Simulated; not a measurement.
MgO in the rock salt type, held in plane at the (001) lattices named (PBE lattices of the rock salt forms, also for ZnO, which is wurtzite at ambient pressure, and TaN) and relaxed along the normal at PBE; tensile side. Left out are strains over 5 %, unequal in-plane strains and gaps under 0.1 eV.

Level of theory: PBE (plane waves to 420 eV, PAW). Scalar-relativistic, without spin–orbit coupling; the runs are not spin-polarised; PBE gaps are too small against experiment.

| in-plane lattice of | in-plane strain (%) | PBE gap (eV) |
|---|---|---|
| ZnO -1 % | 0.7800 | 4.36 |
| MgO +1 % | 1.000 | 4.32 |
| ZnO | 1.800 | 4.21 |
| TiC | 1.870 | 4.20 |
| MgO +2 % | 2.000 | 4.19 |
| MgO +3 % | 3.000 | withheld |
| ZnO +2 % | 3.830 | 3.93 |
| TaN | 3.900 | 3.92 |
| ZnO +3 % | 4.850 | 3.79 |

**Question.** Fit y = a + b x to the rows shown by least squares, with x the second column and y the third, and predict the withheld row.

**Answer.** The fit gives a = 4.463 and b = -0.139, with a root-mean-square miss of 0.003 on the rows shown. At x = 3.000 it predicts 4.05; the run gives 4.05, a miss of 0.00.
